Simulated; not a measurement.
Take Mg in the hcp (Mg type) structure (space group P6_3/mmc, No. 194; relaxed with 0.1 eV smearing) as the base.

```
CELL_PARAMETERS angstrom
      3.19522     0.00000     0.00000
     -1.59761     2.76714     0.00000
      0.00000     0.00000     5.19658
ATOMIC_POSITIONS crystal
  Mg 0.66667 0.33333 0.75000
  Mg 0.33333 0.66667 0.25000
```

Cartesian axes are those of the cell as printed.

Calculations: PBE, PAW, 420 eV (no spin-orbit coupling).

Base values:

The shortest interatomic distance is 3.187 Å.

It is then changed as follows: the cell is stretched by 2.50 % along x with no lateral relaxation; the atoms relax in the strained cell.

Task: What happens to the shortest interatomic distance?

Result: The shortest interatomic distance grows by 0.012 Å (3.187 Å → 3.199 Å).

Task: What happens to the energy relative to the base?

Result: The energy goes up by 2.7 meV/atom.

Stability against distortions was not tested.
